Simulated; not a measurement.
Defect migration in tetragonal SrTiO3: interstitial Li, charge state +1. Calculation: PBE, PAW (plane waves to 420 eV).

Settings: 80 host sites, the relaxed PBE lattice, one k-point at (0.250, 0.250, 0.250), smearing 0.01 eV, spin-restricted, no image-charge correction. No zero-point or tunnelling terms. The charge state is imposed; whether it is stable for some Fermi level was not computed. Sites that were not tried may lie lower.

Barriers: single points on a 2×2×2 k-point mesh shifted by half a step at the bands' geometries.

Relaxed starting cell (atoms counted from 1):

```yaml
crystal:
  lattice:
    - [11.11060, 0.00000, 0.00000]
    - [0.00000, 11.11060, 0.00000]
    - [0.00000, 0.00000, 7.89363]
  atoms:
    - { symbol: Sr, position: [0.24649, 0.00736, 0.24793] }
    - { symbol: Sr, position: [0.25045, 0.50407, 0.24683] }
    - { symbol: Sr, position: [0.74959, 0.00244, 0.24642] }
    - { symbol: Sr, position: [0.77801, 0.47656, 0.24905] }
    - { symbol: Sr, position: [0.00439, 0.24913, 0.24508] }
    - { symbol: Sr, position: [0.99745, 0.75194, 0.24695] }
    - { symbol: Sr, position: [0.50165, 0.25444, 0.24635] }
    - { symbol: Sr, position: [0.47334, 0.77915, 0.24265] }
    - { symbol: Ti, position: [0.00016, 0.00438, 0.99295] }
    - { symbol: Ti, position: [0.00348, 0.50467, 0.99294] }
    - { symbol: Ti, position: [0.49978, 0.00751, 0.99136] }
    - { symbol: Ti, position: [0.49999, 0.50567, 0.99504] }
    - { symbol: Ti, position: [0.25097, 0.25601, 0.99251] }
    - { symbol: Ti, position: [0.24601, 0.75564, 0.99145] }
    - { symbol: Ti, position: [0.74989, 0.25188, 0.99227] }
    - { symbol: Ti, position: [0.74753, 0.75439, 0.99546] }
    - { symbol: O, position: [0.25050, 0.24768, 0.25389] }
    - { symbol: O, position: [0.24624, 0.74871, 0.25418] }
    - { symbol: O, position: [0.74922, 0.24645, 0.25284] }
    - { symbol: O, position: [0.74614, 0.74322, 0.25362] }
    - { symbol: O, position: [0.00064, 0.99672, 0.25393] }
    - { symbol: O, position: [0.00373, 0.49735, 0.25279] }
    - { symbol: O, position: [0.49873, 0.00253, 0.25380] }
    - { symbol: O, position: [0.50280, 0.49981, 0.25389] }
    - { symbol: O, position: [0.11739, 0.36250, 0.00319] }
    - { symbol: O, position: [0.11170, 0.86039, 0.00148] }
    - { symbol: O, position: [0.61683, 0.36056, 0.00028] }
    - { symbol: O, position: [0.61160, 0.86032, 0.00416] }
    - { symbol: O, position: [0.13377, 0.11242, 0.00140] }
    - { symbol: O, position: [0.13686, 0.61170, 0.99902] }
    - { symbol: O, position: [0.63506, 0.11102, 0.99885] }
    - { symbol: O, position: [0.63805, 0.60828, 0.01458] }
    - { symbol: O, position: [0.36649, 0.38409, 0.00334] }
    - { symbol: O, position: [0.36086, 0.88547, 0.00586] }
    - { symbol: O, position: [0.86928, 0.37733, 0.00087] }
    - { symbol: O, position: [0.86239, 0.87959, 0.00395] }
    - { symbol: O, position: [0.38565, 0.13439, 0.00189] }
    - { symbol: O, position: [0.38685, 0.63483, 0.00489] }
    - { symbol: O, position: [0.88343, 0.12873, 0.00548] }
    - { symbol: O, position: [0.88624, 0.62932, 0.00237] }
    - { symbol: Sr, position: [0.00085, 0.25289, 0.74731] }
    - { symbol: Sr, position: [0.99707, 0.75313, 0.74670] }
    - { symbol: Sr, position: [0.50074, 0.25495, 0.74647] }
    - { symbol: Sr, position: [0.49812, 0.75432, 0.74332] }
    - { symbol: Sr, position: [0.24899, 0.00426, 0.74588] }
    - { symbol: Sr, position: [0.25076, 0.50328, 0.74635] }
    - { symbol: Sr, position: [0.75018, 0.00161, 0.74621] }
    - { symbol: Sr, position: [0.75068, 0.50206, 0.74951] }
    - { symbol: Ti, position: [0.25127, 0.25539, 0.49371] }
    - { symbol: Ti, position: [0.24674, 0.75569, 0.49605] }
    - { symbol: Ti, position: [0.75108, 0.25253, 0.49704] }
    - { symbol: Ti, position: [0.74906, 0.75472, 0.49599] }
    - { symbol: Ti, position: [0.99911, 0.00476, 0.49370] }
    - { symbol: Ti, position: [0.00227, 0.50466, 0.49821] }
    - { symbol: Ti, position: [0.49926, 0.00803, 0.49621] }
    - { symbol: Ti, position: [0.49822, 0.50452, 0.49674] }
    - { symbol: O, position: [0.99723, 0.99698, 0.75369] }
    - { symbol: O, position: [0.00114, 0.49554, 0.75206] }
    - { symbol: O, position: [0.49809, 0.99741, 0.75302] }
    - { symbol: O, position: [0.50269, 0.50182, 0.75388] }
    - { symbol: O, position: [0.25097, 0.24945, 0.75365] }
    - { symbol: O, position: [0.25028, 0.74927, 0.75343] }
    - { symbol: O, position: [0.75303, 0.24601, 0.75201] }
    - { symbol: O, position: [0.74581, 0.74412, 0.75367] }
    - { symbol: O, position: [0.36506, 0.11500, 0.50574] }
    - { symbol: O, position: [0.36496, 0.61384, 0.50375] }
    - { symbol: O, position: [0.86386, 0.11071, 0.50223] }
    - { symbol: O, position: [0.86579, 0.61058, 0.50333] }
    - { symbol: O, position: [0.38524, 0.36465, 0.50216] }
    - { symbol: O, position: [0.37958, 0.86665, 0.50163] }
    - { symbol: O, position: [0.88564, 0.36116, 0.49732] }
    - { symbol: O, position: [0.88131, 0.86173, 0.50137] }
    - { symbol: O, position: [0.11469, 0.13181, 0.50313] }
    - { symbol: O, position: [0.11502, 0.63239, 0.50537] }
    - { symbol: O, position: [0.61452, 0.13264, 0.50520] }
    - { symbol: O, position: [0.61361, 0.63271, 0.49421] }
    - { symbol: O, position: [0.13599, 0.38234, 0.50435] }
    - { symbol: O, position: [0.13097, 0.88104, 0.50682] }
    - { symbol: O, position: [0.63592, 0.38135, 0.50549] }
    - { symbol: O, position: [0.63204, 0.88165, 0.50331] }
    - { symbol: Li, position: [0.62228, 0.62330, 0.25416] }
```
Cell charge +1.

End state 1 differs by these moves (Å; atoms that move under 0.25 Å are left out):

```csv
atom,element,Δx,Δy,Δz
4,Sr,-0.28,0.29,-0.34
8,Sr,0.32,-0.31,0.10
26,O,0.16,0.18,0.09
28,O,0.16,0.19,0.06
32,O,-0.12,0.21,-0.09
38,O,-0.12,-0.08,-0.25
39,O,-0.07,-0.02,-0.26
48,Sr,-0.03,-0.02,0.36
67,O,0.15,0.20,0.08
71,O,-0.12,0.22,0.03
78,O,-0.04,-0.03,-0.26
79,O,-0.03,0.02,-0.28
81,Li,1.46,-1.33,1.93
```

Question: Predict the forward and backward barriers to end state 1 from PBE, PAW.

Answer: forward 0.53 eV, backward 0.45 eV; at the saddle point atom 81 has neighbours O at 1.68, O at 2.05, O at 2.07, O at 2.11, O at 2.15; Sr at 2.19 Å. The saddle point's order was not checked.

End state 2 differs by these moves (Å; atoms that move under 0.15 Å are left out):

```
atom  element     Δx     Δy     Δz
----  -------  -----  -----  -----
4          Sr  -0.60  -0.02   0.04
6          Sr   0.35   0.29   0.11
8          Sr   0.35  -0.31   0.11
11         Ti   0.05  -0.05   0.14
14         Ti   0.12  -0.01   0.12
50         Ti   0.12  -0.02   0.12
53         Ti   0.06   0.03   0.14
81         Li   2.82   0.02  -0.05
```

Question: Predict the forward and backward barriers to end state 2 from PBE, PAW.

Answer: forward 0.69 eV, backward 0.69 eV; at the saddle point atom 81 has neighbours O at 1.67, O at 2.00, O at 2.08, 2 O at 2.17; Sr at 2.17 Å. The saddle point's order was not checked.
